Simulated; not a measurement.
**A computed series for SnO: response to strain**

The reference is SnO (space group P4/nmm, No. 129; a = 3.837 Å, c = 4.759 Å; layered, stacked along the Cartesian z axis).

Strains are applied to the cell and any free atomic positions relax.

The values are results of DFT with PBE-D3(BJ), PAW potentials and a 420 eV plane-wave cutoff, no SOC, not measurements.

Candidates:
(a) isotropic strain −2.40 %
(b) isotropic strain −1.20 %
(c) isotropic strain −3.00 %

Notes on the quantities. energy relative to the base: free energy F.

Task: Order them by energy relative to the base, highest first.

Result: (c) isotropic strain −3.00 % (+23 meV/atom), (a) isotropic strain −2.40 % (+14 meV/atom), (b) isotropic strain −1.20 % (+3.6 meV/atom)

Stability against distortions was not tested. All final runs are without spin polarisation.
